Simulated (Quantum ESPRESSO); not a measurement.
Quantum ESPRESSO run on CdSe (P6_3mc, 24 atoms in the cell): self-consistent single point.

Method of the run: PBE, GBRV 1.5 ultrasoft (PBE) pseudopotentials (plane waves; Quantum ESPRESSO 7.5).

The change in words: 1 x 1 x 2 supercell, mesh divided and rounded up. Reference geometry:
```yaml
crystal:
  lattice:
    - [4.26334, 0.00000, 0.00000]
    - [-2.13167, 3.69217, 0.00000]
    - [0.00000, 0.00000, 20.92005]
  atoms:
    - { symbol: Cd, position: [0.00000, 0.00000, 0.00000] }
    - { symbol: Cd, position: [0.00000, 0.00000, 0.50000] }
    - { symbol: Cd, position: [0.66667, 0.33333, 0.83325] }
    - { symbol: Cd, position: [0.33333, 0.66667, 0.33325] }
    - { symbol: Cd, position: [0.66667, 0.33333, 0.16650] }
    - { symbol: Cd, position: [0.33333, 0.66667, 0.66650] }
    - { symbol: Se, position: [0.00000, 0.00000, 0.87460] }
    - { symbol: Se, position: [0.00000, 0.00000, 0.37460] }
    - { symbol: Se, position: [0.66667, 0.33333, 0.70785] }
    - { symbol: Se, position: [0.33333, 0.66667, 0.20785] }
    - { symbol: Se, position: [0.66667, 0.33333, 0.04150] }
    - { symbol: Se, position: [0.33333, 0.66667, 0.54150] }
```

Reference input (self-consistent single point, DFT, PBE, plane waves, GBRV 1.5 ultrasoft (PBE) pseudopotentials): ecutwfc = 40 Ry; ecutrho = 200 Ry; occupations = smearing; smearing = fd; degauss = 0.0073499 Ry; potentials = {Cd: cd_pbe_v1.uspp.F.UPF, Se: se_pbe_v1.uspp.F.UPF}; K_POINTS = automatic 4 4 1 0 0 0; conv_thr = 1e-09 Ry. This run's input differs from it in these lines:

```diff
@@ -10,6 +10,4 @@
 &system
- ibrav = 4
- celldm(1) = 8.0565532518
- celldm(3) = 4.906958044865
- nat = 12
+ ibrav = 0
+ nat = 24
  ntyp = 2
@@ -27,2 +25,6 @@
 Se    78.9710  se_pbe_v1.uspp.F.UPF
+CELL_PARAMETERS angstrom
+   4.2633443793     0.0000000000     0.0000000000
+  -2.1316721897     3.6921645376     0.0000000000
+   0.0000000000     0.0000000000    41.8401040000
 ATOMIC_POSITIONS crystal
@@ -30,12 +32,24 @@
 Cd    0.0000000000    0.0000000000    0.5000000000
-Cd    0.6666666667    0.3333333333    0.8332500000
+Cd    0.0000000000    0.0000000000    0.2500000000
+Cd    0.0000000000    0.0000000000    0.7500000000
+Cd    0.6666666667    0.3333333333    0.4166250000
+Cd    0.6666666667    0.3333333333    0.9166250000
+Cd    0.3333333333    0.6666666667    0.1666250000
+Cd    0.3333333333    0.6666666667    0.6666250000
+Cd    0.6666666667    0.3333333333    0.0832500000
+Cd    0.6666666667    0.3333333333    0.5832500000
 Cd    0.3333333333    0.6666666667    0.3332500000
-Cd    0.6666666667    0.3333333333    0.1665000000
-Cd    0.3333333333    0.6666666667    0.6665000000
-Se    0.0000000000    0.0000000000    0.8746000000
-Se    0.0000000000    0.0000000000    0.3746000000
-Se    0.6666666667    0.3333333333    0.7078500000
-Se    0.3333333333    0.6666666667    0.2078500000
-Se    0.6666666667    0.3333333333    0.0415000000
-Se    0.3333333333    0.6666666667    0.5415000000
+Cd    0.3333333333    0.6666666667    0.8332500000
+Se    0.0000000000    0.0000000000    0.4373000000
+Se    0.0000000000    0.0000000000    0.9373000000
+Se    0.0000000000    0.0000000000    0.1873000000
+Se    0.0000000000    0.0000000000    0.6873000000
+Se    0.6666666667    0.3333333333    0.3539250000
+Se    0.6666666667    0.3333333333    0.8539250000
+Se    0.3333333333    0.6666666667    0.1039250000
+Se    0.3333333333    0.6666666667    0.6039250000
+Se    0.6666666667    0.3333333333    0.0207500000
+Se    0.6666666667    0.3333333333    0.5207500000
+Se    0.3333333333    0.6666666667    0.2707500000
+Se    0.3333333333    0.6666666667    0.7707500000
 K_POINTS automatic
```

Output, abridged:

```
     Self-consistent Calculation

     iteration #  1     ecut=    40.00 Ry     beta= 0.70

---- Real-time Memory Report at c_bands before calling an iterative solver
           763 MiB given to the printing process from OS
           430 MiB allocation reported by mallinfo(arena+hblkhd)
------------------

     Threshold (ethr) on eigenvalues was too large:
     Diagonalizing with lowered threshold

---- Real-time Memory Report at c_bands before calling an iterative solver
          1085 MiB given to the printing process from OS
           436 MiB allocation reported by mallinfo(arena+hblkhd)
------------------

   [... lines left out ...]
          1142 MiB given to the printing process from OS
           498 MiB allocation reported by mallinfo(arena+hblkhd)
------------------

     negative rho (up, down):  2.622E-01 0.000E+00

     total energy              =   -1900.93748636 Ry
     estimated scf accuracy    <          1.4E-09 Ry

     iteration # 15     ecut=    40.00 Ry     beta= 0.70

---- Real-time Memory Report at c_bands before calling an iterative solver
          1142 MiB given to the printing process from OS
           498 MiB allocation reported by mallinfo(arena+hblkhd)
------------------

     negative rho (up, down):  2.622E-01 0.000E+00
     End of self-consistent calculation

     the Fermi energy is     6.0663 ev

!    total energy              =   -1900.93748636 Ry
     estimated scf accuracy    <          2.9E-10 Ry
     smearing contrib. (-TS)   =      -0.00078869 Ry
     internal energy E=F+TS    =   -1900.93669767 Ry

     convergence has been achieved in  15 iterations

     negative rho (up, down):  2.622E-01 0.000E+00

     Forces acting on atoms (cartesian axes, Ry/au):

     atom    1 type  1   force =     0.00000000    0.00000000   -0.00256777
     atom    2 type  1   force =     0.00000000    0.00000000   -0.00254893
     atom    3 type  1   force =     0.00000000    0.00000000   -0.00257297
     atom    4 type  1   force =     0.00000000   -0.00000000   -0.00255898
     atom    5 type  1   force =     0.00000000   -0.00000000   -0.00285809
   [... lines left out ...]
     Total force =     0.011346     Total SCF correction =     0.000075
   [... lines left out ...]

     negative rho (up, down):  2.622E-01 0.000E+00
          total   stress  (Ry/bohr**3)                   (kbar)     P=       45.27
   0.00032296   0.00000000  -0.00000000           47.51        0.00       -0.00
   0.00000000   0.00032296  -0.00000000            0.00       47.51       -0.00
   0.00000000  -0.00000000   0.00027728            0.00       -0.00       40.79

   JOB DONE.
```

The run converged in 15 iterations. Against the reference run the free energy goes down by 1.3 meV/atom, the pressure stays at 4.53 GPa, the largest force stays at 0.081 eV/Å and the gap on the mesh moves little (0.638 to 0.639 eV). The crystal is the same in both runs, but the mesh stays at 4 4 1 while the cell doubles along c, so that direction is sampled twice as densely. The energy change comes from this k-point sampling, not from the supercell itself.

The starting cell was generated: these elements placed on a structure prototype, without a prior relaxation; it need not be a known phase or ordering of this composition. Its lattice was rescaled by a random factor within 2.5 % of one. With a pressure of about 5 GPa the cell is away from its equilibrium volume at this level.

Cost on one core of a shared machine: roughly 10 min.
